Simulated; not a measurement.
Consider C-vacancy pair (C on one host N site, one N site vacant) in wurtzite AlN, neutral cell. These are PBE, PAW (plane waves to 420 eV) values and carry that method's errors.

Settings: 72 host sites, the relaxed PBE lattice, the Γ point alone, smearing 0.01 eV, spin-restricted, no image-charge correction. Static, classical nuclei. The charge state is imposed; whether it is stable for some Fermi level was not computed. Forms of the defect that were not tried may lie lower. The start lies 0.16 eV above the lowest site run (PBE).

Barriers: single points on a 2×2×2 k-point mesh shifted by half a step along c at the bands' geometries (they differ from the bands' own by up to 0.45 eV, and are uncertain by about as much).

The step: C and the vacancy change places (C-vacancy distance between ideal sites 3.09 Å throughout). Atoms about the jump, Cartesian Å from the middle of the jump, before and after:

```csv
atom,x0,y0,z0,x1,y1,z1
C1,-0.78,-0.45,-1.23,0.78,0.45,1.23
Al2,0.80,0.46,-0.86,0.88,0.51,-0.67
Al3,-0.81,-0.47,1.73,-0.78,-0.45,1.82
Al4,-2.35,0.47,-0.70,-2.36,0.46,-0.69
Al5,-0.77,-2.27,-0.70,-0.78,-2.28,-0.69
N6,-2.37,0.48,1.24,-2.36,0.44,1.21
N7,-0.77,-2.29,1.24,-0.80,-2.27,1.21
Al8,0.79,2.28,1.82,0.78,2.27,1.81
Al9,2.37,-0.46,1.82,2.36,-0.45,1.81
N10,0.81,2.29,-1.30,0.79,2.28,-1.34
N11,2.39,-0.44,-1.30,2.37,-0.46,-1.34
N12,-0.78,3.15,1.21,-0.78,3.19,1.22
N13,2.34,-2.25,1.21,2.37,-2.27,1.22
Al14,-0.78,3.16,-0.72,-0.76,3.17,-0.69
Al15,2.34,-2.26,-0.72,2.36,-2.25,-0.69
N16,-2.36,2.28,-1.30,-2.33,2.26,-1.29
N17,0.80,-3.18,-1.30,0.79,-3.14,-1.29
```

### Question
Predict the transition state.

### Answer

```csv
atom,x,y,z
C1,-0.05,-0.03,0.23
Al2,0.95,0.55,-1.18
Al3,-0.98,-0.56,1.82
Al4,-2.15,0.50,-0.55
Al5,-0.65,-2.10,-0.55
N6,-2.52,0.46,1.36
N7,-0.87,-2.41,1.36
Al8,0.72,2.18,1.78
Al9,2.24,-0.46,1.78
N10,0.87,2.40,-1.42
N11,2.51,-0.44,-1.42
N12,-0.81,3.13,1.22
N13,2.31,-2.26,1.22
Al14,-0.73,3.17,-0.71
Al15,2.38,-2.21,-0.71
N16,-2.29,2.27,-1.28
N17,0.82,-3.11,-1.28
```
It lies 3.97 eV above the start and 3.94 eV above the end. The saddle point's order was not checked, and it lies on a symmetry element of the cell, where a band can be held.
